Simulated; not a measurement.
Structures of equal composition on the (111) surface of germanium: P on one of 1 atoms of the third shell, H on every dangling bond; P on one of 1 atoms under the surface, H on every dangling bond. The slabs share one bottom face, and each structure is named by its start. These are constructed structures in small cells; real faces may alloy, dewet or reconstruct in larger ones, and not all known structures of the face are among them. Slabs of about 15 Å with all that they carry, Fermi-Dirac smearing of 0.025 eV. Bottom of the slabs: built like the top, H on every dangling bond, free. Relaxed from the named starts with such symmetry as they have, on meshes of like density; energies extrapolated to zero smearing; no spin-orbit coupling, no U. Spin-polarised runs, if any, are marked in brackets, and their order is one that fits the cell; the others ran without spin.

Level of theory: PBE (plane waves to 420 eV, PAW).

**Question.** Rank these by energy per 1x1 cell (lowest first), as PBE gives it.

**Answer.** P on one of 1 atoms under the surface, H on every dangling bond (0.000 eV [spin start, no net moment], no gap over 0.04 eV on the mesh), P on one of 1 atoms of the third shell, H on every dangling bond (0.012 eV [spin start, no net moment], no gap over 0.04 eV on the mesh)
